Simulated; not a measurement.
Consider a (001) superlattice of 6 double layers of GaSb and 6 of InAs (both in the zinc blende type), in-plane lattice that of GaSb; the last plane of InAs is replaced by that of GaSb, so both interfaces are alike; the cell holds Ga6Sb7In6As5.

All values below come from PBE (plane waves to 420 eV, PAW). Scalar-relativistic, without spin–orbit coupling; with elements this heavy it can move edges by tenths of an eV. Its k-point mesh 7×7×1, Fermi–Dirac width 0.01 eV.

Task: Predict its period and gap.

Result: 
```
Quantity                                                                                 Value
-----------------------------------------------------------------------  ---------------------
period                                                                                 37.52 Å
in-plane lattice vector                                                                4.400 Å
strain of bulk InAs held on this lattice, in plane and along the normal  +0.57 %, then -0.71 %
PBE gap of the superlattice over the mesh and listed points off it               under 0.05 eV
```
